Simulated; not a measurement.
A 32-atom cell of (Al,In)As started in the zinc blende structure, site fractions Al 0.625, In 0.375, short-range order -0.24 in the first shell of the mixed sites (0 is random, a negative value favours unlike neighbours), space group C222 at the end, an ordered arrangement that its symmetry holds. The mixed sublattice has 16 sites.

The mixing enthalpy is taken against the end members in the zinc blende type, relaxed in the same cell and mesh.

Computed with PBE (plane waves to 420 eV, PAW). No spin–orbit coupling; PBE gaps are too small against experiment. Its k-point mesh 3×3×3, Fermi–Dirac width 0.01 eV.

```json
[
 {"cell": "AlAs", "energy at zero smearing (eV)": "-86313.852"},
 {"cell": "InAs", "energy at zero smearing (eV)": "-167271.493"},
 {"cell": "Al5In3As8", "energy at zero smearing (eV)": "-116672.515"}
]
```

Work out the mixing enthalpy per mixed site and the interaction parameter Ω of a regular solution.

With x = 6/16 of the second end member, ΔH = [-116672.515 − 10/16 × (-86313.852) − 6/16 × (-167271.493)] / 16 = 28 meV against the separate end members. Ω = ΔH / x(1 − x) = 121 meV.
